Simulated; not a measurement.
NbP: response to strain

Consider NbP (space group I4_1md, No. 109; a = 3.347 Å, c = 11.430 Å; relaxed with 0.1 eV smearing). Axes: x, y, z lie along a, b, c of the conventional cell.

Strains are applied to the cell and any free atomic positions relax; under biaxial strain the out-of-plane vector relaxes too; under stress the whole cell relaxes.

Method: Kohn–Sham DFT with the PBE functional, run with PAW and 420 eV plane waves, scalar-relativistic without spin-orbit coupling.

Candidates:
(a) isotropic strain +3.10 %
(b) uniaxial stress, 1 GPa compression along x
(c) biaxial strain +2.60 %, plane normal [001], relaxed out of plane
(d) isotropic strain +0.63 %

Notes on the quantities. energy relative to the base: free energy F.

Task: Order them by energy relative to the base, highest first.

Result: (a) isotropic strain +3.10 % (+74 meV/atom), (c) biaxial strain +2.60 %, plane normal [001], relaxed out of plane (+24 meV/atom), (d) isotropic strain +0.63 % (+3.3 meV/atom), (b) uniaxial stress, 1 GPa compression along x (+0.2 meV/atom)

Stability under load was not tested beyond the relaxation. All final runs are without spin polarisation.
